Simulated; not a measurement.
Starting structure for SiCl3 on the (100) surface of germanium (p(2x2) alternately buckled dimers; a constructed slab, bottom: dihydride, held), one in a cell of 66 Å², started at the site 'bridge Ge-Ge (span 2.4 Å)'.

```yaml
crystal:
  lattice:
    - [8.14587, 0.00000, 0.00000]
    - [0.00000, 8.14587, 0.00000]
    - [0.00000, 0.00000, 30.50000]
  atoms:
    - { symbol: Ge, position: [0.25000, 0.00000, 0.34812] }
    - { symbol: Ge, position: [0.75000, 0.00000, 0.34812] }
    - { symbol: Ge, position: [0.25000, 0.50000, 0.34812] }
    - { symbol: Ge, position: [0.75000, 0.50000, 0.34812] }
    - { symbol: Ge, position: [0.25000, 0.25000, 0.39534] }
    - { symbol: Ge, position: [0.75000, 0.25000, 0.39534] }
    - { symbol: Ge, position: [0.25000, 0.75000, 0.39534] }
    - { symbol: Ge, position: [0.75000, 0.75000, 0.39534] }
    - { symbol: Ge, position: [0.99798, 0.25025, 0.44210] }
    - { symbol: Ge, position: [0.50202, 0.24975, 0.44210] }
    - { symbol: Ge, position: [0.99798, 0.74975, 0.44210] }
    - { symbol: Ge, position: [0.50202, 0.75025, 0.44210] }
    - { symbol: Ge, position: [0.99146, 0.00000, 0.48903] }
    - { symbol: Ge, position: [0.50156, 0.00000, 0.48925] }
    - { symbol: Ge, position: [0.99844, 0.50000, 0.48925] }
    - { symbol: Ge, position: [0.50854, 0.50000, 0.48903] }
    - { symbol: Ge, position: [0.24535, 0.00000, 0.53298] }
    - { symbol: Ge, position: [0.74599, 0.00000, 0.53930] }
    - { symbol: Ge, position: [0.25465, 0.50000, 0.53298] }
    - { symbol: Ge, position: [0.75401, 0.50000, 0.53930] }
    - { symbol: Ge, position: [0.25000, 0.25000, 0.57925] }
    - { symbol: Ge, position: [0.75000, 0.25000, 0.58772] }
    - { symbol: Ge, position: [0.25000, 0.75000, 0.57925] }
    - { symbol: Ge, position: [0.75000, 0.75000, 0.58772] }
    - { symbol: Ge, position: [0.01083, 0.23375, 0.63209] }
    - { symbol: Ge, position: [0.48917, 0.26625, 0.63209] }
    - { symbol: Ge, position: [0.01083, 0.76625, 0.63209] }
    - { symbol: Ge, position: [0.48917, 0.73375, 0.63209] }
    - { symbol: Ge, position: [0.07854, 0.00000, 0.68573] }
    - { symbol: Ge, position: [0.37519, 0.00000, 0.65713] }
    - { symbol: Ge, position: [0.12481, 0.50000, 0.65713] }
    - { symbol: Ge, position: [0.42146, 0.50000, 0.68573] }
    - { symbol: H, position: [0.39806, 0.00000, 0.31517] }
    - { symbol: H, position: [0.10194, 0.00000, 0.31517] }
    - { symbol: H, position: [0.89806, 0.00000, 0.31517] }
    - { symbol: H, position: [0.60194, 0.00000, 0.31517] }
    - { symbol: H, position: [0.39806, 0.50000, 0.31517] }
    - { symbol: H, position: [0.10194, 0.50000, 0.31517] }
    - { symbol: H, position: [0.89806, 0.50000, 0.31517] }
    - { symbol: H, position: [0.60194, 0.50000, 0.31517] }
    - { symbol: Si, position: [0.22687, 0.00000, 0.75196] }
    - { symbol: Cl, position: [0.46257, 0.00000, 0.77490] }
    - { symbol: Cl, position: [0.10902, 0.20412, 0.77490] }
    - { symbol: Cl, position: [0.10902, 0.79588, 0.77490] }
```

The numbers are results of PBE (plane waves to 420 eV, PAW), not measurements.

Slab: 44 atoms, 11.3 Å thick at the start with caps and adatoms under the adsorbate (thin: gaps and levels are the slab's own); k 3x3x1, smearing 0.01 eV, dipole-corrected; 24 atoms held, the rest relaxed; symmetry of the start imposed; spin-polarised, no spin-orbit, no U, no dispersion correction. Held atoms (counted from 1): 1, 2, 3, 4, 5, 6, 7, 8, 9, 10, 11, 12, 13, 14, 15, 16, 33, 34, 35, 36, 37, 38, 39, 40.

Q: Which atoms move most when this structure relaxes, how far, and what energy is gained?

A: the energy falls by 1.11 eV. The run ends with a moment of 0.1 μB a cell, a value that depends on the mesh. At the end it is bonded to Ge. In PBE it is, or lies within 0.03 eV of, the lowest of the starts that converged. Moves over a fifth of the largest (Å, atoms counted from 1):

```tsv
atom	Δx	Δy	Δz
Cl42	-2.17	0.00	0.43
Cl43	-2.01	0.00	-0.52
Cl44	-2.01	0.00	-0.52
Si41	-1.80	0.00	-0.22
Ge29	0.19	0.00	-0.48
```

Path of the relaxation:

```json
[
 {"step": "1", "E − E_final (eV)": "1.111", "largest force component (eV/Å)": "1.668"},
 {"step": "4", "E − E_final (eV)": "0.245", "largest force component (eV/Å)": "0.259"},
 {"step": "6", "E − E_final (eV)": "0.128", "largest force component (eV/Å)": "0.116"},
 {"step": "9", "E − E_final (eV)": "0.055", "largest force component (eV/Å)": "0.192"},
 {"step": "11", "E − E_final (eV)": "0.027", "largest force component (eV/Å)": "0.093"},
 {"step": "14", "E − E_final (eV)": "0.008", "largest force component (eV/Å)": "0.142"},
 {"step": "16", "E − E_final (eV)": "0.003", "largest force component (eV/Å)": "0.036"},
 {"step": "21", "E − E_final (eV)": "0.000", "largest force component (eV/Å)": "0.019"}
]
```
